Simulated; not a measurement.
Au: response to strain

Consider Au in the fcc (Cu type) structure (space group Fm-3m, No. 225; a = 4.124 Å). Axes: x, y, z lie along the cube axes.

Strains are applied to the cell and any free atomic positions relax; under biaxial strain the out-of-plane vector relaxes too; under stress the whole cell relaxes.

Method: r2SCAN (PAW, no SOC).

Notes on the quantities. pressure: mean of the normal stresses, compression positive; energy relative to the base: free energy F.

| case | pressure | energy relative to the base | volume per atom |
|---|---|---|---|
| base | 0.0 GPa | 0 meV/atom | 17.54 Å³ |
| biaxial strain −3.42 %, plane normal [001], relaxed out of plane | 2.4 GPa | +11 meV/atom | 17.35 Å³ |
| biaxial strain −1.01 %, plane normal [001], relaxed out of plane | 0.4 GPa | +0.3 meV/atom | 17.50 Å³ |
| biaxial strain −1.24 %, plane normal [111], relaxed out of plane | 0.8 GPa | +0.8 meV/atom | 17.47 Å³ |
| biaxial strain +0.37 %, plane normal [111], relaxed out of plane | 0.1 GPa | -0.1 meV/atom | 17.53 Å³ |
| isotropic strain +1.13 % | -4.7 GPa | +9.1 meV/atom | 18.14 Å³ |
| isotropic strain +1.73 % | -6.7 GPa | +21 meV/atom | 18.46 Å³ |
| uniaxial strain ε_yy = +2.35 % | -3.3 GPa | +4.3 meV/atom | 17.95 Å³ |
| uniaxial strain ε_yy = +3.42 % | -4.6 GPa | +9.2 meV/atom | 18.14 Å³ |
| uniaxial stress, 1 GPa compression along x | – | +1.2 meV/atom | 17.52 Å³ |

Without a gap, meshes like the base's 19×19×19 leave anisotropic stresses uncertain by several tenths of a GPa, and small strain energies with them. The positive pressure and negative energy at +0.37 % biaxial strain are such mesh noise: stretching the relaxed crystal should give tension and cost energy. Beyond what the load breaks, stability against distortions was not tested.
